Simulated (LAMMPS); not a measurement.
Molecular dynamics of Al (fcc) with 90 % of Al sites Co, 4000 atoms, at 1180 K and 0 GPa, heated as the crystal.

All values are model results, not measurements: classical MD, pair style eam/alloy, file CoAl.eam.alloy; code LAMMPS.

```yaml
state_found: crystal; no diffusion seen in 30 ps
density: 7.9381 ± 0.0003 g/cm³
volume_per_atom: 11.6597 ± 0.0005 Å³
enthalpy_per_atom: -4.1178 ± 0.0002 eV
first peak of g(r), Al-Co: 2.51 Å, height 3.9
coordination number of Al by Co: 10.9 (counted to 3.14 Å)
coordination number of Co by Al: 1.22 (counted to 3.14 Å)
first peak of g(r), Co-Co: 2.50 Å, height 4.3
coordination number of Co by Co: 10.8 (counted to 3.10 Å)
first peak of g(r), Al-Al: 2.74 Å, height 3.3
coordination number of Al by Al: 1.19 (counted to 3.26 Å)
most common Al-Co-Co angle: in the 3° bin centred on 58.5° (mean of all 97°)
most common Co-Co-Co angle: in the 3° bin centred on 58.5° (mean of all 97°)
most common Co-Al-Co angle: in the 3° bin centred on 58.5° (mean of all 97°)
mean_frequency_of_the_velocity_spectrum: 5.9 THz
cost: about 5 core-minutes (a rough figure)
```

Potential: file CoAl.eam.alloy of the LAMMPS distribution; its header cites Vailhe and Farkas, J Mater Res, 12, 2559 (1997).

Caution: the random arrangement on this lattice is imposed, and need not be a phase that exists in equilibrium. Caution: a run this short can hold a crystal over, or a liquid under, the potential's melting point.

States go by the mean squared displacement: a species diffuses where it passes 1.5 Å², still rises and gives D over 1e-6 cm²/s; a crystal has left its structure where atoms lie 0.35 Å off their sites on average or a cubic box changes its shape by 3 %.

The ± values are statistical; the model's systematic error is not in them.

| r (Å) | g(r), Al-Co | g(r), Co-Co | g(r), Al-Al |
|---|---|---|---|
| 1.900 | 0.001 | 0.000 | 0.000 |
| 1.940 | 0.003 | 0.001 | 0.000 |
| 1.980 | 0.003 | 0.002 | 0.000 |
| 2.020 | 0.015 | 0.005 | 0.000 |
| 2.060 | 0.040 | 0.016 | 0.000 |
| 2.100 | 0.089 | 0.048 | 0.000 |
| 2.140 | 0.208 | 0.128 | 0.000 |
| 2.180 | 0.368 | 0.298 | 0.000 |
| 2.220 | 0.708 | 0.557 | 0.000 |
| 2.260 | 1.17 | 1.01 | 0.000 |
| 2.300 | 1.70 | 1.59 | 0.029 |
| 2.340 | 2.36 | 2.31 | 0.071 |
| 2.380 | 2.88 | 3.07 | 0.123 |
| 2.420 | 3.49 | 3.68 | 0.343 |
| 2.460 | 3.82 | 4.14 | 0.882 |
| 2.500 | 3.92 | 4.26 | 1.29 |
| 2.540 | 3.84 | 4.16 | 1.56 |
| 2.580 | 3.63 | 3.80 | 2.40 |
| 2.620 | 3.23 | 3.29 | 2.94 |
| 2.660 | 2.67 | 2.72 | 3.30 |
| 2.700 | 2.29 | 2.15 | 3.18 |
| 2.740 | 1.80 | 1.68 | 3.13 |
| 2.780 | 1.44 | 1.25 | 3.28 |
| 2.820 | 1.01 | 0.918 | 2.98 |
| 2.860 | 0.746 | 0.663 | 2.39 |
| 2.900 | 0.552 | 0.470 | 2.07 |
| 2.940 | 0.383 | 0.334 | 1.49 |
| 2.980 | 0.288 | 0.227 | 1.10 |
| 3.020 | 0.209 | 0.168 | 1.00 |
| 3.060 | 0.184 | 0.140 | 0.718 |
| 3.100 | 0.173 | 0.125 | 0.547 |
| 3.140 | 0.165 | 0.134 | 0.400 |
| 3.180 | 0.198 | 0.157 | 0.291 |
| 3.220 | 0.250 | 0.206 | 0.365 |
| 3.260 | 0.275 | 0.264 | 0.313 |
| 3.300 | 0.352 | 0.342 | 0.362 |
| 3.340 | 0.411 | 0.417 | 0.381 |
| 3.380 | 0.485 | 0.498 | 0.460 |
| 3.420 | 0.563 | 0.583 | 0.529 |
| 3.460 | 0.643 | 0.664 | 0.685 |
| 3.500 | 0.684 | 0.735 | 0.619 |
| 3.540 | 0.722 | 0.777 | 0.673 |
| 3.580 | 0.712 | 0.783 | 0.706 |
| 3.620 | 0.733 | 0.779 | 0.749 |
| 3.660 | 0.713 | 0.751 | 0.693 |
| 3.700 | 0.673 | 0.692 | 0.661 |
| 3.740 | 0.623 | 0.628 | 0.619 |
| 3.780 | 0.581 | 0.550 | 0.595 |
| 3.820 | 0.515 | 0.476 | 0.482 |
| 3.860 | 0.475 | 0.419 | 0.509 |
| 3.900 | 0.441 | 0.373 | 0.564 |
| 3.940 | 0.465 | 0.368 | 0.453 |
| 3.980 | 0.519 | 0.395 | 0.556 |
| 4.020 | 0.564 | 0.467 | 0.804 |
| 4.060 | 0.723 | 0.604 | 0.807 |
| 4.100 | 0.871 | 0.780 | 1.04 |
| 4.140 | 1.08 | 1.01 | 1.16 |
| 4.180 | 1.31 | 1.28 | 1.31 |
| 4.220 | 1.58 | 1.56 | 1.71 |
| 4.260 | 1.73 | 1.83 | 1.65 |
| 4.300 | 1.90 | 2.05 | 1.79 |
| 4.340 | 2.07 | 2.22 | 1.78 |
| 4.380 | 2.10 | 2.30 | 2.01 |
| 4.420 | 2.10 | 2.28 | 1.86 |
| 4.460 | 2.05 | 2.15 | 1.80 |
| 4.500 | 1.92 | 2.00 | 1.50 |
| 4.540 | 1.68 | 1.78 | 1.52 |
| 4.580 | 1.51 | 1.53 | 1.27 |
| 4.620 | 1.30 | 1.28 | 1.29 |
| 4.660 | 1.08 | 1.05 | 1.01 |
| 4.700 | 0.981 | 0.865 | 1.03 |
| 4.740 | 0.843 | 0.733 | 0.919 |
| 4.780 | 0.763 | 0.662 | 0.772 |
| 4.820 | 0.753 | 0.644 | 0.932 |
| 4.860 | 0.723 | 0.669 | 0.795 |
| 4.900 | 0.758 | 0.711 | 0.821 |
| 4.940 | 0.773 | 0.776 | 0.729 |
| 4.980 | 0.799 | 0.828 | 0.754 |
| 5.020 | 0.847 | 0.862 | 0.795 |
| 5.060 | 0.863 | 0.895 | 0.758 |
| 5.100 | 0.882 | 0.884 | 0.835 |
| 5.140 | 0.843 | 0.859 | 0.729 |
| 5.180 | 0.841 | 0.841 | 0.922 |
| 5.220 | 0.829 | 0.791 | 0.908 |
| 5.260 | 0.791 | 0.748 | 0.757 |
| 5.300 | 0.781 | 0.727 | 0.718 |
| 5.340 | 0.803 | 0.734 | 0.824 |
| 5.380 | 0.797 | 0.769 | 0.769 |
| 5.420 | 0.863 | 0.826 | 0.858 |
| 5.460 | 0.898 | 0.886 | 0.884 |
| 5.500 | 1.01 | 0.984 | 0.941 |
| 5.540 | 1.09 | 1.07 | 0.983 |
| 5.580 | 1.10 | 1.16 | 1.09 |
| 5.620 | 1.16 | 1.22 | 1.07 |
| 5.660 | 1.19 | 1.26 | 1.12 |
| 5.700 | 1.19 | 1.27 | 1.13 |
| 5.740 | 1.17 | 1.23 | 1.15 |
| 5.780 | 1.12 | 1.17 | 1.03 |
| 5.820 | 1.05 | 1.08 | 0.927 |
| 5.860 | 0.986 | 0.969 | 0.876 |
| 5.900 | 0.887 | 0.871 | 0.791 |
| 5.940 | 0.800 | 0.766 | 0.758 |
| 5.980 | 0.717 | 0.691 | 0.714 |
